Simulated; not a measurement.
**A computed series for GeTe: pressure series**

The reference is GeTe (space group R3m, No. 160; a = 4.1870 Å, c = 11.0604 Å (hexagonal axes); layered).

Cell and atoms are relaxed at each pressure.

The values are results of r2SCAN (PAW; 500 eV plane waves; no spin-orbit coupling), not measurements.

Notes on the quantities. band gap: an upper bound: an edge found on the path is not a true extremum; the base alone; enthalpy: H = E + PV relative to the base's energy.

| change | volume per atom | band gap | enthalpy |
|---|---|---|---|
| base | 27.99 Å³ | 0.64 eV | – |
| pressure 7 GPa | 24.17 Å³ | 0.18 eV | +1.12 eV/atom |
| pressure 15 GPa | 21.85 Å³ | zero | +2.27 eV/atom |
| pressure 30 GPa | 19.52 Å³ | zero | +4.20 eV/atom |
| pressure 50 GPa | 17.67 Å³ | zero | +6.51 eV/atom |
| pressure 75 GPa | 16.21 Å³ | zero | +9.15 eV/atom |
| pressure 100 GPa | 15.17 Å³ | zero | +11.59 eV/atom |

A case with no gap was solved on a k-mesh chosen for an insulator, which is coarse for it. Spin-orbit coupling, missing from the scalar runs, can matter with Te. Load acts through the strain it causes; cell and atoms are relaxed under it. Whether these cells are dynamically stable was not tested. No other phases were tried under pressure. All final runs are without spin polarisation. Along this pressure series the structure jumps between pressure 7 GPa and pressure 15 GPa; cells beyond that are another form of it. No dispersion term is included, though the crystal is made of layers, chains or molecules, so its spacings can come out too wide. A zero or small gap of GeTe under pressure 7 GPa can be the functional's error rather than a property of the material.
